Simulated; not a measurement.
Strongest site found for several adsorbates on TiAl (101) (Al + Ti on top; indices of the primitive tetragonal cell, in which this is the close-packed face).

These are PBE (plane waves to 420 eV, PAW) values and carry that method's errors.

Counted are starts at which the adsorbate stayed whole and on top. Thin slabs; no dispersion, zero-point or thermal terms; negative values mean that the adsorbate is more stable on the surface than in its reference. For C and Cu the reference is the solid, so a positive value doesn't mean that the atom is unbound. "Bonded to" counts each atom of the cell once, without its periodic images. At 14 Å² the cell has only one Al and one Ti on top, so "Al + Ti" there doesn't mean a twofold site: Cl, for one, sits in a hollow between one Al and two Ti at both coverages.

```json
[
 {"adsorbate, area an adsorbate": "C, 28 Å²", "reference": "an atom of graphite", "bonded to": "Al + 2 Ti", "E_ads (eV)": "…", "shortest bond to the host (Å)": "1.91"},
 {"adsorbate, area an adsorbate": "H, 28 Å²", "reference": "½ H2(g)", "bonded to": "Al + 2 Ti", "E_ads (eV)": "…", "shortest bond to the host (Å)": "…"},
 {"adsorbate, area an adsorbate": "N, 28 Å²", "reference": "½ N2(g)", "bonded to": "Al + 2 Ti", "E_ads (eV)": "-1.96", "shortest bond to the host (Å)": "1.86"},
 {"adsorbate, area an adsorbate": "Cl, 14 Å²", "reference": "½ Cl2(g)", "bonded to": "Al + Ti", "E_ads (eV)": "-2.64", "shortest bond to the host (Å)": "2.44"},
 {"adsorbate, area an adsorbate": "F, 28 Å²", "reference": "½ F2(g)", "bonded to": "Al + 2 Ti", "E_ads (eV)": "…", "shortest bond to the host (Å)": "2.06"},
 {"adsorbate, area an adsorbate": "Cu, 28 Å²", "reference": "an atom of fcc Cu", "bonded to": "Al + 2 Ti", "E_ads (eV)": "0.39", "shortest bond to the host (Å)": "2.52"},
 {"adsorbate, area an adsorbate": "O, 14 Å²", "reference": "½ O2(g)", "bonded to": "Al + Ti", "E_ads (eV)": "-4.91", "shortest bond to the host (Å)": "…"},
 {"adsorbate, area an adsorbate": "Cl, 28 Å²", "reference": "½ Cl2(g)", "bonded to": "Al + 2 Ti", "E_ads (eV)": "-3.01", "shortest bond to the host (Å)": "2.49"},
 {"adsorbate, area an adsorbate": "F, 14 Å²", "reference": "½ F2(g)", "bonded to": "Al + Ti", "E_ads (eV)": "-4.79", "shortest bond to the host (Å)": "2.00"}
]
```

**Question.** Complete the blanks.

**Answer.** 
- C, 28 Å², E_ads (eV): 0.79
- H, 28 Å², E_ads (eV): -0.91
- H, 28 Å², shortest bond to the host (Å): 1.93
- F, 28 Å², E_ads (eV): -4.82
- O, 14 Å², shortest bond to the host (Å): 1.89
